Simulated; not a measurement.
A periodic model of amorphous Zr₃Hf₃Nb₃Ta₃Mo₃W₃O₄₅: The frame is taken from the quench, at a set temperature of 300 K (mean kinetic temperature of the stretch 352 K), run with the CHGNet potential and a short-range wall. O atoms were pushed apart under 1.9 Å during the dynamics, to hinder bonds among them. The volume is set by the preparation, not predicted. It is a model cell: composition and starting density were chosen by hand, and all elements were melted together. The stretch lasted under a few ps.

```
CELL_PARAMETERS angstrom
      9.44096     0.00000     0.00000
      0.00000     9.44096     0.00000
      0.00000     0.00000     9.44096
ATOMIC_POSITIONS crystal
  Zr 0.51781 0.19752 0.14394
  Zr 0.62223 0.93646 0.62110
  Zr 0.02443 0.89844 0.50641
  Hf 0.16426 0.82388 0.12858
  Hf 0.84634 0.40103 0.93951
  Hf 0.50541 0.62737 0.27596
  Nb 0.17422 0.23264 0.11758
  Nb 0.75600 0.37199 0.30911
  Nb 0.77149 0.94373 0.23910
  Ta 0.51029 0.23827 0.81397
  Ta 0.96905 0.29913 0.62835
  Ta 0.47198 0.67275 0.88399
  Mo 0.40801 0.96566 0.37088
  Mo 0.77729 0.57353 0.58806
  Mo 0.30796 0.44592 0.68945
  W  0.28113 0.97149 0.83864
  W  0.83409 0.81451 0.91319
  W  0.13116 0.53432 0.36349
  O  0.16465 0.34481 0.28934
  O  0.31322 0.79874 0.96266
  O  0.14647 0.42627 0.56441
  O  0.45861 0.09264 0.96051
  O  0.92075 0.48098 0.40327
  O  0.32929 0.55099 0.37588
  O  0.00839 0.30827 0.04030
  O  0.47246 0.46073 0.83650
  O  0.00419 0.91095 0.27141
  O  0.90958 0.48973 0.71877
  O  0.90455 0.23433 0.79566
  O  0.34476 0.79869 0.24968
  O  0.62408 0.80163 0.93578
  O  0.23132 0.96793 0.44459
  O  0.57249 0.98225 0.20396
  O  0.82364 0.97269 0.03420
  O  0.51773 0.81122 0.45364
  O  0.52826 0.08406 0.46938
  O  0.65409 0.54201 0.43935
  O  0.55932 0.39664 0.24679
  O  0.85849 0.72980 0.54123
  O  0.00421 0.11819 0.54482
  O  0.81472 0.90638 0.74448
  O  0.43138 0.88348 0.74021
  O  0.12872 0.92994 0.73681
  O  0.33502 0.31822 0.05027
  O  0.32071 0.14395 0.74815
  O  0.69990 0.75859 0.23409
  O  0.12455 0.62116 0.18881
  O  0.46238 0.59335 0.07233
  O  0.78761 0.96209 0.44558
  O  0.11987 0.70690 0.47615
  O  0.33791 0.12280 0.24658
  O  0.18413 0.03826 0.02158
  O  0.02128 0.78805 0.97172
  O  0.82083 0.46792 0.14138
  O  0.19651 0.36049 0.80993
  O  0.63884 0.65384 0.69113
  O  0.44997 0.33562 0.61062
  O  0.80872 0.61268 0.91344
  O  0.65931 0.28826 0.96150
  O  0.73670 0.18748 0.25071
  O  0.78345 0.34223 0.54477
  O  0.62710 0.12338 0.72244
  O  0.31436 0.63659 0.73255
```

Calculation: PBE, scalar-relativistic without spin-orbit coupling (plane waves to 420 eV, PAW). Sampling: the zone centre alone; Fermi-Dirac width 0.02 eV; no spin polarisation.

### Question
What static pressure (without the ions' kinetic part) does the frame have on this sampling and cutoff?

### Answer
-3.84 GPa

### Question
List the forces that the calculation returns.

### Answer

```csv
atom,Fx,Fy,Fz
Zr1,0.53,-0.24,-0.25
Zr2,0.82,-0.71,-1.74
Zr3,-1.18,1.38,-1.04
Hf4,-0.92,0.59,0.84
Hf5,-0.29,-0.13,-0.02
Hf6,0.32,0.41,0.50
Nb7,1.20,1.46,-0.08
Nb8,-0.10,2.77,-0.23
Nb9,-0.66,-2.03,1.62
Ta10,-1.17,1.16,1.25
Ta11,-0.28,-1.44,-1.73
Ta12,0.11,-0.52,1.26
Mo13,-0.67,0.15,-0.21
Mo14,-0.73,-1.18,-0.11
Mo15,-1.12,0.43,-0.19
W16,0.08,1.96,-0.86
W17,-1.07,-0.79,1.10
W18,0.47,0.77,0.53
O19,-1.11,0.13,-0.01
O20,0.13,0.40,-0.56
O21,-0.09,-0.04,-0.78
O22,0.52,0.47,-0.60
O23,3.00,1.10,-0.70
O24,-0.39,-0.28,0.32
O25,1.65,-0.80,0.44
O26,0.41,-0.15,-0.16
O27,0.23,-0.25,-0.17
O28,-0.40,0.82,-0.19
O29,0.11,-0.01,0.73
O30,0.71,0.74,-0.16
O31,-0.01,-0.42,-0.58
O32,1.59,-0.21,0.45
O33,-1.21,1.43,0.57
O34,-0.04,-0.89,0.17
O35,-0.58,1.06,0.15
O36,-1.10,-1.58,0.43
O37,-0.23,-0.14,-1.40
O38,0.04,-0.22,0.12
O39,1.03,0.45,-0.14
O40,0.28,0.97,0.22
O41,0.52,-0.85,0.04
O42,0.64,-0.06,-0.09
O43,0.68,-0.34,-0.12
O44,-1.00,-0.65,0.40
O45,-0.12,-1.77,0.88
O46,0.79,0.71,0.02
O47,-0.49,-0.62,0.98
O48,0.40,1.28,-1.19
O49,-0.07,-0.20,0.09
O50,-0.36,-1.58,-1.10
O51,0.33,-0.66,0.02
O52,-0.06,-0.64,-0.34
O53,-1.32,0.03,-0.70
O54,-0.77,-1.35,2.11
O55,0.83,0.77,-0.27
O56,-0.34,0.08,0.56
O57,-0.83,0.40,1.45
O58,0.44,2.16,0.29
O59,-0.80,0.02,-0.35
O60,0.60,-0.84,-0.31
O61,-0.37,-0.88,0.04
O62,1.09,-0.91,-1.05
O63,0.30,-0.72,-0.17
```
(forces in eV/Å)
